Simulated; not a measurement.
Cell and atoms of amorphous germanium telluride (Ge16Te32):

```yaml
crystal:
  lattice:
    - [10.65251, -0.62633, -0.50775]
    - [-0.62633, 11.56726, -0.01557]
    - [-0.50775, -0.01557, 11.27870]
  atoms:
    - { symbol: Ge, position: [0.97193, 0.24947, 0.43545] }
    - { symbol: Ge, position: [0.38558, 0.42078, 0.61229] }
    - { symbol: Ge, position: [0.81328, 0.75741, 0.02379] }
    - { symbol: Ge, position: [0.09276, 0.80336, 0.82990] }
    - { symbol: Ge, position: [0.13435, 0.39789, 0.15089] }
    - { symbol: Ge, position: [0.32016, 0.13654, 0.46429] }
    - { symbol: Ge, position: [0.65939, 0.01083, 0.55896] }
    - { symbol: Ge, position: [0.45075, 0.61808, 0.29824] }
    - { symbol: Ge, position: [0.60660, 0.07686, 0.01087] }
    - { symbol: Ge, position: [0.53984, 0.73051, 0.80656] }
    - { symbol: Ge, position: [0.07001, 0.43083, 0.74546] }
    - { symbol: Ge, position: [0.89232, 0.29510, 0.06736] }
    - { symbol: Ge, position: [0.22520, 0.31509, 0.90936] }
    - { symbol: Ge, position: [0.06900, 0.79036, 0.47204] }
    - { symbol: Ge, position: [0.27568, 0.07882, 0.10071] }
    - { symbol: Ge, position: [0.88541, 0.26664, 0.76282] }
    - { symbol: Te, position: [0.27822, 0.60627, 0.06414] }
    - { symbol: Te, position: [0.72632, 0.36098, 0.23925] }
    - { symbol: Te, position: [0.21694, 0.60895, 0.54534] }
    - { symbol: Te, position: [0.72583, 0.93345, 0.87135] }
    - { symbol: Te, position: [0.34635, 0.11587, 0.86671] }
    - { symbol: Te, position: [0.01160, 0.58140, 0.92003] }
    - { symbol: Te, position: [0.96861, 0.54716, 0.23398] }
    - { symbol: Te, position: [0.87691, 0.96297, 0.42787] }
    - { symbol: Te, position: [0.44140, 0.91760, 0.17831] }
    - { symbol: Te, position: [0.80367, 0.11203, 0.19850] }
    - { symbol: Te, position: [0.34835, 0.83262, 0.90798] }
    - { symbol: Te, position: [0.42176, 0.29765, 0.11433] }
    - { symbol: Te, position: [0.59923, 0.55657, 0.52684] }
    - { symbol: Te, position: [0.12496, 0.14376, 0.27120] }
    - { symbol: Te, position: [0.77264, 0.56008, 0.75995] }
    - { symbol: Te, position: [0.15375, 0.22800, 0.62835] }
    - { symbol: Te, position: [0.00728, 0.12773, 0.93327] }
    - { symbol: Te, position: [0.74179, 0.77356, 0.24935] }
    - { symbol: Te, position: [0.16614, 0.74048, 0.24609] }
    - { symbol: Te, position: [0.97291, 0.01985, 0.68729] }
    - { symbol: Te, position: [0.69468, 0.30390, 0.89585] }
    - { symbol: Te, position: [0.50213, 0.20830, 0.67138] }
    - { symbol: Te, position: [0.25706, 0.93631, 0.59592] }
    - { symbol: Te, position: [0.96844, 0.48056, 0.50797] }
    - { symbol: Te, position: [0.53484, 0.08736, 0.35108] }
    - { symbol: Te, position: [0.46141, 0.78575, 0.56763] }
    - { symbol: Te, position: [0.41417, 0.49181, 0.84780] }
    - { symbol: Te, position: [0.84916, 0.76210, 0.60428] }
    - { symbol: Te, position: [0.61458, 0.56137, 0.13193] }
    - { symbol: Te, position: [0.04926, 0.89582, 0.05632] }
    - { symbol: Te, position: [0.34306, 0.39280, 0.32860] }
    - { symbol: Te, position: [0.74991, 0.25727, 0.54313] }
```

These are PBE-D3(BJ), scalar-relativistic without spin-orbit coupling, PAW (unnamed code default set, large-core Te) (plane waves to 420 eV) values and carry that method's errors. Neutral PBE cell, which sets pressure and energy (the geometry was relaxed on one k-point): sampling: a 2×2×2 Γ-centred mesh; Fermi-Dirac width 0.05 eV; no spin polarisation.

The cell was made by melting and quenching with the CHGNet potential and then relaxed with DFT. The hot cell started wider than the set density and was brought back towards it in steps. It is the lowest in DFT energy of 4 quenches. It is a model cell: composition and starting density were chosen by hand, and all elements were melted together. The geometry includes D3(BJ) dispersion. Its density started from a set value of 5.52 and ended at 6.30 g/cm³, so the values below are those of a strongly densified model. The quench (nominally 42 K/ps over its main leg) was far faster than any real one, so the model tends to hold more defects than a real film. A cell of this size samples the disorder only roughly. Volume and shape were free in the relaxation.

Question: Give the pressure, the energy against reference phases and the spacing of the highest filled and lowest empty levels.

Answer: 
| Item | Value |
|---|---|
| Pressure on a 2×2×2 Γ-centred mesh | 0.67 GPa |
| Largest force and stress component on that mesh (the relaxation ran on one k-point at (1/4, 1/4, 1/4)) | 0.57 eV/Å and 0.8 GPa |
| Energy relative to rhombohedral GeTe + trigonal Te (lowest mix at this level among the phases computed, not always the ambient ones) | 0.183 eV/atom |
| Gap on a 2×2×2 Γ-centred mesh (PBE) | within the smearing (under twice its width) |

The levels at the Fermi energy are partly filled. A closed spacing in one fast-quenched cell at PBE doesn't show the material to be a metal.

Cut-offs for bonds: Ge-Ge 2.85 Å, Ge-Te 3.14 Å, Te-Te 3.31 Å.
